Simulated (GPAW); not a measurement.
A short convergence ladder for Cr (Im-3m, 2 atoms in the cell)

```yaml
crystal:
  lattice:
    - [2.87136, 0.00000, 0.00000]
    - [0.00000, 2.87136, 0.00000]
    - [0.00000, 0.00000, 2.87136]
  atoms:
    - { symbol: Cr, position: [0.00000, 0.00000, 0.00000], spin: 1.5 }
    - { symbol: Cr, position: [0.50000, 0.50000, 0.50000], spin: -1.5 }
```
(The spins are starting values, not results.)

Base method: PBE, GPAW PAW datasets PBE (gpaw-data 1.0.1) (plane waves; GPAW).

Base settings: spinpol = true; mode = pw; ecut = 800 eV; xc = PBE; kpts = 5 5 5; mesh shift (steps) = 0 0 0; occupations.name = fermi-dirac; occupations.width = 0.1 eV; nbands = -8; convergence.density = 1e-05 e/electron.

**The force threshold of a relaxation**

On Cr (P4/nmm, 2 atoms in the cell): one atom moved by 0.15 angstrom.

In this ladder: optimizer = LBFGS.

The mesh stays at the base's, so the ladder's end is converged at best in this setting alone.

Only quantities that move along the ladder and can be compared are tabulated.

| fmax | free energy less the last step's (meV/atom) | largest force left (eV/Å) | relaxation steps |
|---|---|---|---|
| 0.2 eV/Å | 0.79 | 0.1170 | 2 |
| 0.05 eV/Å | 0.03 | 0.0244 | 3 |
| 0.02 eV/Å | 0.00 | 0.0005 | 4 |
| 0.005 eV/Å | 0.00 | 0.0005 | 4 |
| 0.001 eV/Å | 0.00 | 0.0006 | 4 |

Coarsest fmax that holds the free energy within 0.5 meV/atom of the last step, with all finer ones: 0.05 eV/Å; the step before is off by 0.79 meV/atom.

Coarsest fmax that holds the largest force left within 0.02 eV/Å of the last step, with all finer ones: 0.02 eV/Å; the step before is off by 0.024 eV/Å.

On the base run: the starting cell has typed, rounded lattice constants, without a prior relaxation at this level. Its lattice was rescaled by up to half a per cent. The magnetic order is the one reached from the typed start; others were not searched systematically. Without a gap this mesh is coarse (it stands for a supercell whose shortest vector is 14 Å).
